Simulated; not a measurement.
# A self-consistent single point of Mg2MnAs2 (P3m1, 5 atoms in the cell) with the unnamed code

Level of theory: PBEsol, harder PAW files (source: dft) made with PBE (plane waves; the unnamed code).

Input as run:

Unnamed-code input:
```yaml
# Mg2MnAs2
crystal:
  lattice:
    - [4.231000, 0.000000, 0.000000]
    - [-2.115500, 3.664153, 0.000000]
    - [0.000000, 0.000000, 6.729590]
  atoms:
    - { symbol: Mg, position: [0.000000, 0.000000, 0.998950] }
    - { symbol: Mg, position: [0.666667, 0.333333, 0.365460] }
    - { symbol: Mn, position: [0.333333, 0.666667, 0.635450], spin: 4.0 }
    - { symbol: As, position: [0.666667, 0.333333, 0.765990] }
    - { symbol: As, position: [0.333333, 0.666667, 0.234150] }
basis:
  ecutwfc: 52.9 Ry
kpoints:
  mp_grid: { grid: [7, 7, 4] }
hamiltonian:
  xc: pbesol
  pseudopotentials: { kind: paw, source: dft }
magnetization:
  spin_polarized: true
scf:
  occupations: { method: gaussian, width: 0.0073 Ry }
output:
  forces: true
  eigenvalues: true
  stress: true
```

Output, abridged:

```
WARN the atoms were moved onto the symmetric positions of the space group found under crystal.symmetry.tolerance 1.0e-5 (fractional …
WARN basis.ecutwfc = 719.7411662063826 eV is below the records' recommended cutoff, and the density's cutoff is lower with it unless basis.ecutrho_ratio is …
WARN dft: RAYON_NUM_THREADS=1 ignored (pool sized by the plan → 1); use --threads N
Pseudopotentials: kind: paw
Pseudopotential: Mg, paw, valence charge 10
Pseudopotential: Mn, paw, valence charge 15
Pseudopotential: As, paw, valence charge 15
Crystal: 5 atoms, lattice volume = 104.329 Å³
Basis set: ecut = 719.7411662063826 eV, 4625 PW (Γ), exchange–correlation on 80×80×120 points (8 copies of the dense FFT grid, shifted against one another)
Bands: 42, of which v1, the nominal top of the filled ones, is band 33 counted from 1 (32 counted from 0)
Symmetry: 6 space group operations
Space group: P3m1 (ITA 156), of the structure as read, at distance tolerance 4.7e-5 Å
Magnetic group: BNS 156.49 (UNI 1279), of the structure as read, at distance tolerance 4.7e-5 Å
k-points: 28 of 196 (time reversal used)
PAW frozen core: Mg, regenerated for the run's functional, and the local potential with it
PAW frozen core: Mn, regenerated for the run's functional, and the local potential with it
PAW frozen core: As, regenerated for the run's functional, and the local potential with it
Initial density: superposition of atomic densities (chi_scale 0.1, normalization cell, long waves kept (reshape's long-wave potential 0.04 eV rms))
Starting moments: Σ|m| = 4 μB on 1 of 5 sites
Initial wavefunctions: pseudopotential atomic-orbital guess
Eigensolver: davidson
Functional: x = pbesol(κ = 0.804, μ = 0.12345679012345678), c = pbesol(β = 0.046)
SCF iter   1: F=—  HF=-17320.770743 eV  |F-HF|=—  |Δ(HF+E_count)|=         —  Δρ=3.30e-2 (↑3.30e-2 ↓2.13e-2)  dr2=3.11e0  dr2_m=1.13e-1  M=4.450 μB ∫|m|=4.465 μB  β_m=0.30  ethr=3.10e-3  ⟨swp⟩=6.9  Hψ=9051  notcnv=0
Mixer restart at iter 1: flushing history
all-band conjugate gradients solve this SCF's bands
preconditioner: auto → Kerker (q_TF=auto, 2.521 Å⁻¹)
spin=Collinear: Kerker preconditioning applied to the charge; magnetization (m = ρ↑ − ρ↓) channel mixes plain (no charge-response kernel on spin).
SCF iter   2: F=—  HF=-17320.770866 eV  |F-HF|=—  |Δ(HF+E_count)|=   1.23e-4  Δρ=1.90e-2 (↑1.90e-2 ↓1.46e-2)  dr2=1.32e0  dr2_m=4.63e-2  M=4.539 μB ∫|m|=4.555 μB  β_m=0.49  ethr=3.10e-3  ⟨swp⟩=2.1  Hψ=3370  notcnv=0  defer=180
   [... lines left out ...]
SCF iter  10: F=—  HF=-17320.557186 eV  |F-HF|=—  |Δ(HF+E_count)|=   4.88e-8  Δρ=4.20e-5 (↑4.20e-5 ↓2.18e-5)  dr2=6.03e-6  dr2_m=1.54e-7  M=4.706 μB ∫|m|=4.728 μB  β_m=0.88  ethr=3.28e-8  ⟨swp⟩=1.5  Hψ=2444  notcnv=0  defer=182
SCF iter  11: F=—  HF=-17320.557185 eV  |F-HF|=—  |Δ(HF+E_count)|=   3.00e-7  Δρ=1.71e-5 (↑9.45e-6 ↓1.71e-5)  dr2=6.42e-7  dr2_m=2.68e-8  M=4.706 μB ∫|m|=4.728 μB  β_m=0.94  ethr=9.28e-9  ⟨swp⟩=2.0  Hψ=4184  notcnv=0  defer=182
SCF iter  12: F=—  HF=-17320.557186 eV  |F-HF|=—  |Δ(HF+E_count)|=   2.02e-7  Δρ=4.46e-6 (↑4.46e-6 ↓3.31e-6)  dr2=7.72e-8  dr2_m=1.61e-9  M=4.706 μB ∫|m|=4.728 μB  β_m=0.94  ethr=9.88e-10  ⟨swp⟩=2.0  Hψ=4179  notcnv=0  defer=182
SCF iter  13: F=-17320.557186 eV  HF=-17320.557186 eV  |F-HF|=1.15e-8  |Δ(HF+E_count)|=   7.83e-9  Δρ=1.69e-6 (↑1.66e-6 ↓1.69e-6)  dr2=1.72e-8  dr2_m=2.06e-11  M=4.706 μB ∫|m|=4.728 μB  ethr=1.19e-10  ⟨swp⟩=8.4  Hψ=11090  notcnv=0
SCF 1 converged in 13 iterations: F = -17320.557186 eV  dr2 = 1.72e-8
SCF converged after 13 iterations
Magnetization: 4.7057 μB (34.8529 up, 30.1471 down)
Absolute magnetization: 4.7240 μB (∫|ρ↑−ρ↓|, with the PAW one-centre terms)
Spin contamination: 0.0674 ħ² per cell (⟨S²⟩ above its minimum at these occupations)
Per-site moments (μB) at R_I (Å): [(0.0314678817452836, 1.1973079587899305), (0.006033091090494182, 1.071545978367354), (3.984733057580411, 1.0708207502968545), (0.051252564220174546, 1.0708207502968545), (0.04064356582443293, 1.071545978367354)]
Free energy (F): -17320.557186 eV
Harris-Foulkes:  -17320.557186 eV  (|F-HF|=1.15e-8)
Internal energy: -17320.545252 eV  (E = F + TS)
E sigma→0 (E₀):  -17320.551219 eV
Entropy (-TS):   -0.011934 eV (-2.387 meV/atom)
Fermi energy:    8.838375 eV
--- Per-component energies (eV) ---
  E_band       = -1491.647791
  E_kinetic    = 1247.376517
  E_local      = -10659.899463  (includes V_loc(G=0)·N_el)
  E_nonlocal   = 5.935298
  E_hartree    = 3998.732655
  E_xc         = -519.590901
  E_vxc        = -516.244507  (∫ρ·V_xc dr)
  E_paw        = -5135.604329  (= ΣΔE_a)
  E_vpaw       = 433.720831  (= ΣTr[D̂ρ^β])
  E_aug_tail   = -0.000711  (compensation charges beyond the density's cutoff)
  E_ewald      = -6259.714909
  E_core_change = 2.220590  (= ΣΔE_core)
  E_smearing   = -0.011934  (= −TS)
  E_closure    = -0.000000  (closes the sum)
  Σ components = -17320.557186   (vs F -17320.557186, Δ=0.00e0)
--- Forces (eV/Å), atoms counted from 1 ---
  atom   1  Mg     0.00000000    -0.00000000    -0.01448224
  atom   2  Mg     0.00000000    -0.00000000     0.04812686
  atom   3  Mn     0.00000000     0.00000000     0.01275043
  atom   4  As     0.00000000     0.00000000    -0.11891027
  atom   5  As    -0.00000000    -0.00000000     0.07249950
  max |Σ_I F_I| component: 1.57e-5 eV/Å
--- Stress (GPa, compression-positive) ---
       -2.676180      -0.000000       0.000000
       -0.000000      -2.676180      -0.000000
        0.000000      -0.000000      -2.420174
  P = ⅓ Tr σ = -2.5908 GPa (-25.908 kbar)
  The stress holds the Pulay correction. Without it, at fixed plane waves, as pw.x and ABINIT print it: P = -2.6022 GPa
--- Band table (eV; the first three rows and the last of 56) ---
  k-point 0 ↑: bands = ["-72.6627", "-67.6323", "-66.8208", "-41.5485", "-41.5485", "-41.5246", "-34.5804", "-34.5744", "-34.5744", "-33.7734", "-33.7696", "-33.7696", "-26.4109", "-26.4109", "-26.4106", "-26.3997", "-26.3997", "-26.2067", [...]
  k-point 1 ↑: bands = ["-72.6627", "-67.6323", "-66.8208", "-41.5485", "-41.5485", "-41.5246", "-34.5804", "-34.5744", "-34.5744", "-33.7734", "-33.7696", "-33.7696", "-26.4109", "-26.4109", "-26.4106", "-26.3997", "-26.3997", "-26.2067", [...]
  k-point 2 ↑: bands = ["-72.6627", "-67.6323", "-66.8208", "-41.5485", "-41.5485", "-41.5246", "-34.5804", "-34.5744", "-34.5744", "-33.7734", "-33.7696", "-33.7696", "-26.4109", "-26.4109", "-26.4106", "-26.3997", "-26.3997", "-26.2067", [...]
  k-point 27 ↓: bands = ["-68.3785", "-67.6255", "-66.8205", "-37.3362", "-37.3359", "-37.3060", "-34.5729", "-34.5666", "-34.5664", "-33.7718", "-33.7704", "-33.7702", "-26.4016", "-26.4013", "-26.3907", "-26.3891", "-26.3890", "-26.1999", [...]
```

The run converged in 13 iterations.

The starting cell comes from a database of computed structures (which also holds hypothetical and non-ambient phases and stackings), without a prior relaxation at this level. With one magnetic atom in the cell only a parallel order is possible. The unnamed code's pressure includes its estimate of the finite-basis (Pulay) stress. The cutoff lies below the one recommended for these files.

Cost on one core of a shared machine: roughly 50 s.
